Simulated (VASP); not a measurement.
**MgSe: stress against strain**

MgSe (rock salt, Fm-3m, 20.838 Å³/atom and stress up to 0.03 GPa in the relaxed cell, cube axes along x, y and z) under an equal strain ε along x and y, with z held. PBE in VASP (plane waves, PAW), 480 eV, 10×10×10 Γ-centred mesh, Gaussian smearing 0.05 eV; ions are relaxed, or left where forces stay under 0.02 eV/Å, within the symmetry of each cell. Stress is positive for a compressed cell.

Here s stands for strain and y for stress xx.

| strain (%) | stress xx (GPa) |
|---|---|
| -3.00 | ? |
| -1.50 | 2.50 |
| -1.00 | 1.62 |
| -0.50 | 0.80 |
| 0.00 | 0.03 |
| 0.50 | -0.70 |
| 1.00 | -1.38 |
| 1.50 | -2.01 |

The 7 complete rows are fitted with a straight line, y against s. Means: s 0, y 0.123. About the means, the sum of products is -10.515 and the sum of squares of s is 7.0000; the slope is their ratio. Least squares gives y = 0.123 - 1.5021·s. Residuals (row less fit): 0.124, -0.005, -0.074, -0.093, -0.072, -0.001, 0.120; standard error 0.099 (degrees of freedom: 5). The slope gives the elastic constants C11 + C12 = 150 ± 4 GPa (± standard error of the fit, which holds the terms cut off).

Task: What does the fit predict for y at s = -3.00, and how far is the calculated value from it?

Result: y = 0.123 - 1.5021 × (-3.0) = 4.629 GPa. The calculation gives 5.49 GPa, 0.861 GPa above the prediction (11.5 % of the range of y in the table). The row lies outside the fitted rows, so this is an extrapolation. From the scatter of the fitted rows alone, a prediction at this place has a standard error of 0.154 GPa, so the miss is 5.6 times that.

A polynomial of degree 2 through the 12 other runs of the series gives 5.43 there, so most of the miss is curvature that the fit leaves out. Rows are the converged runs of the series near zero and its far end, less any whose ions stayed unrelaxed beside relaxed ones; series whose fitted rows scatter by over a few per cent of the range, as at a crossing or softening among them, aren't shown in this form. Most that stay on the fit to the last digits aren't either.
